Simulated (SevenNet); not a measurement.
We consider cubic perovskite KZnF3, described by the machine-learned potential SevenNet-l3i5 (trained on PBE and PBE+U data).

The volume scan:

```json
[
 {"V (Å³/atom)": "13.213", "E − E_lowest (meV/atom)": "12.78", "P (GPa)": "5.13"},
 {"V (Å³/atom)": "13.424", "E − E_lowest (meV/atom)": "7.00", "P (GPa)": "3.68"},
 {"V (Å³/atom)": "13.635", "E − E_lowest (meV/atom)": "3.04", "P (GPa)": "2.36"},
 {"V (Å³/atom)": "13.846", "E − E_lowest (meV/atom)": "0.75", "P (GPa)": "1.14"},
 {"V (Å³/atom)": "14.057", "E − E_lowest (meV/atom)": "0.00", "P (GPa)": "0.02"},
 {"V (Å³/atom)": "14.268", "E − E_lowest (meV/atom)": "0.66", "P (GPa)": "-1.01"},
 {"V (Å³/atom)": "14.479", "E − E_lowest (meV/atom)": "2.63", "P (GPa)": "-1.97"},
 {"V (Å³/atom)": "14.689", "E − E_lowest (meV/atom)": "5.81", "P (GPa)": "-2.85"},
 {"V (Å³/atom)": "14.900", "E − E_lowest (meV/atom)": "10.10", "P (GPa)": "-3.66"}
]
```

Question: Estimate the bulk modulus and its pressure derivative from these points.

Answer: V0 = 14.060 Å³/atom, B0 = 71.7 GPa, B′ = 4.5 (fit to the energies at full precision).

Measured, for comparison: bulk modulus 80 GPa (temperature not stated, no zero-point or thermal correction, (C11+2C12)/3; as tabulated in Vaitheeswaran et al. (2016), arXiv:1609.00541); equilibrium volume per atom 13.34 Å³/atom (room temperature, no zero-point or thermal correction; as tabulated in Dubrovin et al. (2021), arXiv:2110.13026). Computed less measured: bulk modulus -10 %, equilibrium volume per atom +5.4 %.

A machine-learned potential is trained on density-functional data: it inherits that level's misses and adds fitting errors of its own.

Note: this model's volume lies 6 % above that of the starting cell (a measured, published or database cell); the relaxation kept the cubic symmetry, and the model's phonons from a 3×3×3 supercell show no imaginary modes there, though such an odd supercell only interpolates the octahedral tilts at M and R, where cubic perovskites most often turn unstable.

Computed values are for the static lattice.
